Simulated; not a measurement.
Antifluorite Rb2S was calculated with rVV10 (plane waves, PAW).

Run with plane-wave cutoff 520 eV, 8×8×8 k mesh, Fermi–Dirac smearing 0.01 eV, scalar-relativistic PAW data made under PBE.

Pressure at four volumes; x = ln(V/38.582 Å³). One pressure is withheld.

```
V (Å³/atom)        x  P (GPa)
-----------  -------  -------
36.267       -0.0619        ?
37.039       -0.0408    0.822
38.582        0.0000    0.000
40.897        0.0583   -0.939
```

Q: Pass a parabola P(x) through the three rows shown, estimate the bulk modulus and its pressure derivative near zero pressure, and predict the withheld pressure.

A: Slopes between the rows: (0.000 − (0.822))/(0.0000 − (-0.0408)) = -20.15 and (-0.939 − (0.000))/(0.0583 − (0.0000)) = -16.11 GPa. Their difference over the span 0.0991 is c = 4.04/0.0991 = 40.8 GPa, so P(x) = 0.822 + (-20.15)(x − (-0.0408)) + 40.8 (x − (-0.0408))(x − (0.0000)). At the middle row B = −dP/dx = −[-20.15 + 40.8 × 0.0408] = 18.5 GPa, and B′ = dB/dP = 2c/B = 4.4. At x = -0.0619 the parabola gives 1.300 GPa; the run gives 1.306 GPa. The Birch–Murnaghan fit to the energies at all volumes has B0 = 18.4 GPa and B′ = 4.5.

The program is an electronic-structure code.
